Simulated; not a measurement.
Consider HfO2 (space group Pca2_1, No. 29; a = 5.229 Å, b = 5.018 Å, c = 5.042 Å).

Level of theory: plane-wave PAW DFT at the PBEsol level (unnamed code 420 eV), no SOC, earlier PAW set.

Base values:

- Smallest direct gap = 4.56 eV
- Band gap = 4.36 eV
- Volume per atom = 11.03 Å³

The change: full substitution Hf → W, then cell and atoms are relaxed.

Tabulated Pauling electronegativity and covalent radius: Hf 1.30, 1.75 Å; W 2.36, 1.62 Å.

Question: What does the calculation give for the smallest direct gap, band gap, volume per atom and gap character after the change?

Answer: The smallest direct gap falls by 4.26 eV, from 4.56 eV to 0.30 eV; the band gap shrinks by 4.23 eV to 0.13 eV; the volume per atom falls by 0.12 Å³, from 11.03 Å³ to 10.91 Å³; the gap character is indirect, Γ–S (70 % along) → Γ–Y (47 % along).

Spin-orbit coupling, missing from the scalar runs, can matter with Hf and W. Whether these cells are dynamically stable was not tested. As relaxed here, WO2 is a hypothetical phase, not in the database extracts checked. WO2 (to Cmc2_1) changed shape or symmetry markedly on relaxing and may have left the parent's structure type. This is not the structure that HfO2 has at room temperature and ambient pressure. The zero or small gap of WO2 can change with the level of theory. k-point labels follow each cell's own Brillouin zone.
